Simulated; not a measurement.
**Input and output of a self-consistent single point for a (110) slab of Na (cut from a parent of space group no. 229; 4 atoms in the cell) (unnamed code)**

Computed with PBE (plane waves, PAW; the unnamed code).

This input was run:

Unnamed-code input:
```yaml
crystal:
  lattice:
    - [3.707715, 0.000000, 0.000000]
    - [-4.943619, 3.495667, 0.000000]
    - [0.000000, 0.000000, 23.081992]
  atoms:
    - { symbol: Na, position: [1.000000, 0.500000, 0.303267] }
    - { symbol: Na, position: [0.000000, 0.000000, 0.434421] }
    - { symbol: Na, position: [0.000000, 0.500000, 0.565579] }
    - { symbol: Na, position: [0.000000, 0.000000, 0.696733] }
basis:
  ecutwfc: 420.0
kpoints:
  mp_grid: { grid: [12, 12, 1] }
hamiltonian:
  xc: pbe
  pseudopotentials: { kind: paw }
scf:
  occupations: { method: fermi_dirac, width: 0.1 }
output:
  forces: true
  eigenvalues: true
  stress: true
```

Output, abridged:

```
WARN dft: RAYON_NUM_THREADS=1 ignored (pool sized by the plan → 1); use --threads N
Pseudopotentials: kind: paw
Pseudopotential: Na, paw, valence charge 9
Crystal: 4 atoms, lattice volume = 299.164 Å³
Basis set: ecut = 420 eV, 5865 PW (Γ), exchange–correlation on 50×90×320 points (8 copies of the dense FFT grid, shifted against one another)
Bands: 22, of which v1, the nominal top of the filled ones, is band 18 counted from 1 (17 counted from 0)
Symmetry: 8 space group operations
Space group: Cmme (ITA 67), of the structure as read, at distance tolerance 6.7e-5 Å
k-points: 43 of 144
Initial density: superposition of atomic densities (neutral atoms: chi_scale 0, normalization atom), corrected by the library's trained network
Initial wavefunctions: pseudopotential atomic-orbital guess
Eigensolver: davidson
Functional: x = pbe(κ = 0.804, μ = 0.2195149727645171), c = pbe(β = 0.06672455060314922)
SCF iter   1: F=—  HF=-5945.381497 eV  |F-HF|=—  |Δ(HF+E_count)|=         —  Δρ=1.78e-3  dr2=3.29e-1  ethr=1.77e-3  ⟨swp⟩=7.0  Hψ=4532  notcnv=0
all-band conjugate gradients solve this SCF's bands
preconditioner: auto → LDOS
SCF iter   2: F=—  HF=-5945.349834 eV  |F-HF|=—  |Δ(HF+E_count)|=   3.17e-2  Δρ=4.95e-4  dr2=1.35e-3  ethr=9.14e-4  ⟨swp⟩=1.5  Hψ=1318  notcnv=0
SCF iter   3: F=—  HF=-5945.350135 eV  |F-HF|=—  |Δ(HF+E_count)|=   3.01e-4  Δρ=3.01e-4  dr2=3.59e-4  ethr=3.76e-6  ⟨swp⟩=2.0  Hψ=1728  notcnv=0
SCF iter   4: F=—  HF=-5945.350041 eV  |F-HF|=—  |Δ(HF+E_count)|=   9.33e-5  Δρ=9.24e-5  dr2=2.37e-5  ethr=9.98e-7  ⟨swp⟩=2.0  Hψ=1691  notcnv=0
SCF iter   5: F=—  HF=-5945.350065 eV  |F-HF|=—  |Δ(HF+E_count)|=   2.37e-5  Δρ=1.60e-5  dr2=2.46e-6  ethr=6.59e-8  ⟨swp⟩=2.0  Hψ=1735  notcnv=0
SCF iter   6: F=-5945.350065 eV  HF=-5945.350065 eV  |F-HF|=8.04e-9  |Δ(HF+E_count)|=   4.72e-7  Δρ=2.26e-6  dr2=7.16e-8  ethr=2.78e-10  ⟨swp⟩=5.0  Hψ=4461  notcnv=0
SCF 1 converged in 6 iterations: F = -5945.350065 eV  dr2 = 7.16e-8
SCF converged after 6 iterations
Free energy (F): -5945.350065 eV
Harris-Foulkes:  -5945.350065 eV  (|F-HF|=8.04e-9)
Internal energy: -5945.279177 eV  (E = F + TS)
E sigma→0 (E₀):  -5945.314621 eV
Entropy (-TS):   -0.070889 eV (-17.722 meV/atom)
Fermi energy:    -0.507603 eV
--- Per-component energies (eV) ---
  E_band       = -1049.394710
  E_kinetic    = 479.835162
  E_local      = -14176.887561  (includes V_loc(G=0)·N_el)
  E_nonlocal   = 460.212897
  E_hartree    = 6271.660167
  E_xc         = -152.594919
  E_vxc        = -196.031079  (∫ρ·V_xc dr)
  E_paw        = -1052.693128  (= ΣΔE_a)
  E_vpaw       = -159.833628  (= ΣTr[D̂ρ^β])
  E_aug_tail   = -0.000127  (compensation charges beyond the density's cutoff)
  E_ewald      = 2225.188332
  E_smearing   = -0.070889  (= −TS)
  E_closure    = 0.000000  (closes the sum)
  Σ components = -5945.350065   (vs F -5945.350065, Δ=0.00e0)
--- Forces (eV/Å), atoms counted from 1 ---
  atom   1  Na     0.00000000    -0.00000000     0.05011590
  atom   2  Na     0.00000000     0.00000000    -0.00559016
  atom   3  Na     0.00000000     0.00000000     0.00559016
  atom   4  Na     0.00000000     0.00000000    -0.05011590
  max |Σ_I F_I| component: 0.00e0 eV/Å
--- Stress (GPa, compression-positive) ---
       -0.261323      -0.061729       0.000000
       -0.061729      -0.304972       0.000000
        0.000000       0.000000      -0.234198
  P = ⅓ Tr σ = -0.2668 GPa (-2.668 kbar)
  The stress holds the Pulay correction. Without it, at fixed plane waves, as pw.x and ABINIT print it: P = -0.2678 GPa
--- Band table (eV; the first three rows and the last of 43) ---
  k-point 0: bands = ["-53.7495", "-53.7495", "-53.5448", "-53.5440", "-25.6798", "-25.6798", "-25.6543", "-25.6543", "-25.6533", "-25.6533", "-25.4703", "-25.4597", "-25.4559", "-25.4548", "-25.4521", "-25.4521", "-3.4774", "-2.9489", "-2.0548", [...]
  k-point 1: bands = ["-53.7494", "-53.7494", "-53.5447", "-53.5440", "-25.6796", "-25.6796", "-25.6553", "-25.6553", "-25.6537", "-25.6537", "-25.4701", "-25.4607", "-25.4556", "-25.4555", "-25.4528", "-25.4528", "-3.3895", "-2.8616", "-1.9684", [...]
  k-point 2: bands = ["-53.7493", "-53.7493", "-53.5446", "-53.5439", "-25.6792", "-25.6792", "-25.6591", "-25.6591", "-25.6539", "-25.6539", "-25.4695", "-25.4635", "-25.4585", "-25.4554", "-25.4542", "-25.4534", "-3.1267", "-2.6006", "-1.7099", [...]
  k-point 42: bands = ["-53.7481", "-53.7481", "-53.5434", "-53.5428", "-25.6782", "-25.6782", "-25.6758", "-25.6758", "-25.6648", "-25.6648", "-25.4791", "-25.4752", "-25.4706", "-25.4650", "-25.4646", "-25.4540", "0.4010", "0.8431", "0.8764", [...]
```

The run converged in 6 iterations.

The starting cell has typed, rounded lattice constants, without a prior relaxation at this level. The slab is cut from that crystal, and its faces are unrelaxed. Its lattice was rescaled by up to half a per cent.
